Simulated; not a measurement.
Consider a 16-atom cell of (Si,Sn) started in the diamond structure, site fractions Si 0.625, Sn 0.375, short-range order -0.60 in the first shell of the mixed sites (0 is random, a negative value favours unlike neighbours), space group Amm2 at the end, an ordered arrangement that its symmetry holds. Its start:

```yaml
crystal:
  lattice:
    - [0.00006, 5.91293, 5.91373]
    - [5.91379, 0.00000, 5.91379]
    - [5.91373, 5.91293, 0.00006]
  atoms:
    - { symbol: Sn, position: [0.00619, 0.99966, 0.99449] }
    - { symbol: Si, position: [0.00190, 0.99810, 0.50190] }
    - { symbol: Sn, position: [0.00619, 0.49966, 0.99449] }
    - { symbol: Si, position: [0.00190, 0.49810, 0.50190] }
    - { symbol: Sn, position: [0.49636, 0.00364, 0.99636] }
    - { symbol: Sn, position: [0.49449, 0.99966, 0.50619] }
    - { symbol: Sn, position: [0.49636, 0.50364, 0.99636] }
    - { symbol: Sn, position: [0.49449, 0.49966, 0.50619] }
    - { symbol: Si, position: [0.11558, 0.11735, 0.14971] }
    - { symbol: Si, position: [0.10981, 0.14019, 0.60981] }
    - { symbol: Si, position: [0.11558, 0.61735, 0.14971] }
    - { symbol: Si, position: [0.10981, 0.64019, 0.60981] }
    - { symbol: Si, position: [0.62596, 0.12404, 0.12596] }
    - { symbol: Si, position: [0.64971, 0.11735, 0.61558] }
    - { symbol: Si, position: [0.62596, 0.62404, 0.12596] }
    - { symbol: Si, position: [0.64971, 0.61735, 0.61558] }
```

The mixing enthalpy is taken against the end members in the diamond type, relaxed in the same cell and mesh.

Methods: PBE (plane waves to 420 eV, PAW); HSE06 (plane waves to 420 eV, PAW). Geometries and values that name no level are of the first. No spin–orbit coupling. Its k-point mesh 4×4×4, Fermi–Dirac width 0.01 eV. HSE06 ran on meshes of its own (3×3×3); its edges and gaps are taken over the mesh and over extra points off it, mostly where PBE has its edges.

| end member | weight | volume per atom (Å³) | PBE gap (eV) |
|---|---|---|---|
| Si | 0.625 | 20.46 | 0.61 |
| Sn | 0.375 | 36.76 | 0.00 |

Task: Predict the alloy's volume, bond lengths, mixing enthalpy and gap.

Result: The volume per atom is 25.90 Å³. The Si–Sn bonds comes out as 2.602 Å on average, from 2.565 to 2.652 (24), the Si–Si bonds is 2.451 Å on average, from 2.418 to 2.483 (8) and the mixing enthalpy per site of the mixed sublattice is 157 meV. The departure of the mean lattice parameter from Vegard's line is under 0.15 %, inside the noise of the relaxations, the PBE gap over the mesh and listed points off it comes out as 0.14 eV and the HSE06 gap (3×3×3 mesh) is 0.64 eV.
